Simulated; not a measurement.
Start from SiC in the wurtzite structure (space group P6_3mc, No. 186; a = 3.076 Å, c = 5.048 Å).

Perturbation: every C is replaced by Ge, then cell and atoms are relaxed.

Levels (PAW): PBEsol (420 eV, spin-orbit coupling left out); r2SCAN (500 eV, spin-orbit coupling left out); HSE06 (420 eV, no spin-orbit coupling).

One geometry, relaxed with PBEsol, under each level:

```tsv
level	band gap	lowest conduction level above the VBM at special points	pressure
PBEsol	0.35 eV	M 0.35 eV; Γ 0.40 eV; L 0.61 eV; K 0.96 eV	0.00 GPa
r2SCAN	0.65 eV	M 0.65 eV; Γ 0.79 eV; L 0.93 eV; K 1.25 eV	0.30 GPa
HSE06	(withheld)	(withheld)	–
```

Q: Give the withheld HSE06 results.

A: 
- HSE06, band gap: 0.97 eV
- HSE06, lowest conduction level above the VBM at special points: M 0.97 eV; Γ 1.11 eV; L 1.27 eV

Single points use the geometry relaxed with PBEsol. Their cutoffs differ, which shifts pressures a little. HSE06 gaps are upper bounds (no full band path). No phonon test of stability was made. For SiGe in this form, whether it has been made was not checked.
